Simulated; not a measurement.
Take CaTiO3 in the cubic perovskite structure (space group Pm-3m, No. 221; a model cell) as the base.

```
CaTiO3
1.0
    3.85222     0.00000     0.00000
    0.00000     3.85222     0.00000
    0.00000     0.00000     3.85222
Ca Ti O
1 1 3
Cartesian
  0.00000   0.00000   0.00000
  1.92611   1.92611   1.92611
  0.00000   1.92611   1.92611
  1.92611   1.92611   0.00000
  1.92611   0.00000   1.92611
```

The values are results of an electronic-structure code, r2SCAN, PAW, cutoff 500 eV, scalar-relativistic without spin-orbit coupling, not measurements.

For the base:

| Item | Value |
|---|---|
| Lattice parameter a | 3.852 Å |
| Width of the top valence band | 1.10 eV |
| Band gap | 2.33 eV |

The change: hydrostatic tension (pressure −1 GPa).

Q: Predict the new lattice parameter a.

A: The lattice parameter a goes up by 0.007 Å (3.852 Å → 3.859 Å).

Q: What does the calculation give for the width of the top valence band after the change?

A: The width of the top valence band stays essentially unchanged (1.10 eV against 1.09 eV).

Q: How does this affect the band gap?

A: The band gap falls by 0.011 eV, from 2.33 eV to 2.31 eV.

Load acts through the strain it causes; cell and atoms are relaxed under it. Whether these cells are dynamically stable was not tested. The final runs are not spin-polarised. Many cubic perovskites are stable only at high temperature; tilts and polar distortions were not tested.
